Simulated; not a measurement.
An input for the program (PBEsol) and the part of its output that reports the quasi-harmonic study. Lengths are of the primitive cell. The cell is a database entry relaxed within its symmetry; it is hcp iron, a high-pressure phase, held here at 0 GPa and run without spin polarization. Iron at ambient conditions is bcc and ferromagnetic, so these values aren't those of ordinary iron, and magnetic order in the hcp phase, which wasn't tried, could change them.

Input:
```yaml
crystal:
  lattice:
    - [2.4274066296, 0.0, 0.0]
    - [-1.2137033148, 2.1021958065, 0.0]
    - [0.0, 0.0, 3.8454724891]
  atoms:
    - { symbol: Fe, position: [0.3333333333, 0.6666666667, 0.25] }
    - { symbol: Fe, position: [0.6666666667, 0.3333333333, 0.75] }
kpoints:
  mp_grid: { grid: [16, 16, 9] }
hamiltonian:
  xc: pbesol
  pseudopotentials: { kind: paw }
scf:
  occupations: { method: methfessel_paxton, width: 0.15 }
phonons:
  method: dfpt
  qmesh: [4, 4, 3]
  temperatures: { t_max: 1000, t_step: 25 }
  thermal_expansion: {}
checkpoint:
  write: run
```

```
--- Thermal expansion: 17 cells in 3 rounds, 0 GPa ---
  no lower state was reached at cell 6; its state was not examined: fill_not_monotonic
  without vibrations: a 2.42880, b 2.42880, c 3.83932 Å, V 19.6141 Å³, B 324.72 GPa
  at 0 K: a 2.43191, b 2.43191, c 3.84716 Å, V 19.7044 Å³, B 320.80 GPa
  zero-point expansion: a +0.128, b +0.128, c +0.204, V +0.461 %
      T/K        a/Å        b/Å        c/Å       V/Å³ | expansion of a, b, c, V (1e-6/K)   | that of V in the mean from 25 °C | C_P, C_V (J/mol K of the cell) | B_T, B_S (GPa)
     0.00    2.43191    2.43191    3.84716    19.7044 |    0.00    0.00    0.00    0.00 |   12.43 |     0.000     0.000 |   320.80   320.80
   100.00    2.43208    2.43208    3.84757    19.7094 |    2.45    2.45    3.75    8.65 |   17.43 |    18.846    18.818 |   320.10   320.58
   200.00    2.43306    2.43306    3.85002    19.7378 |    5.11    5.11    8.28   18.50 |   20.55 |    38.857    38.599 |   317.18   319.30
   298.15    2.43441    2.43441    3.85353    19.7777 |    6.02    6.02   10.09   22.14 |       - |    45.976    45.430 |   313.69   317.46
   375.00    2.43557    2.43557    3.85666    19.8127 |    6.36    6.36   10.95   23.66 |   22.98 |    48.822    48.043 |   310.77   315.80
   475.00    2.43715    2.43715    3.86105    19.8610 |    6.61    6.61   11.80   25.01 |   23.81 |    51.213    50.123 |   306.78   313.45
   575.00    2.43878    2.43878    3.86576    19.9118 |    6.75    6.75   12.57   26.08 |   24.49 |    52.970    51.552 |   302.59   310.92
   675.00    2.44044    2.44044    3.87077    19.9648 |    6.85    6.85   13.34   27.04 |   25.10 |    54.463    52.694 |   298.20   308.21
   775.00    2.44212    2.44212    3.87610    20.0198 |    6.91    6.91   14.16   27.98 |   25.67 |    55.858    53.710 |   293.59   305.33
   875.00    2.44381    2.44381    3.88176    20.0769 |    6.95    6.95   15.06   28.96 |   26.22 |    57.241    54.679 |   288.75   302.28
  stiffness (GPa) against the strains that keep the symmetry, 3 along the crystal's axis
    without vibrations: C11 + C12 804.34, C13 157.75, C33 684.66
  the static fit leaves 0.002 meV an atom of the energies and, of the stresses, 0.003 GPa of each cell's largest along a strain (root mean squares over the cells), whose Pulay part it has at -0.090 GPa
  vibrations' free energy: its fit passes through its cells
  the electrons' free energy at temperature is in it; its fit leaves 0.0005 meV an atom at the most
  free energies summed between the sampled wave vectors
  estimated error of the fitted expansion in any direction: up to 0.645e-6/K, at 1000 K (an estimate, not a bound: it was exceeded on models of known expansion)
  by sums over the sampled wave vectors an expansion of the volume parts by up to 0.16e-6/K
  by a static energy of one degree less an expansion of the volume parts by up to 0.03e-6/K
```

Warnings of the run: completed_step_reentered, occupations_restored, relax_continuation, seed_accepted, thermal_expansion_settings, resumed_after_interruption.

The crystal is held in this phase throughout; melting and phase transitions are not modelled.

The PAW data sets were generated under PBE and serve the other functionals too.

The program is an electronic-structure code.
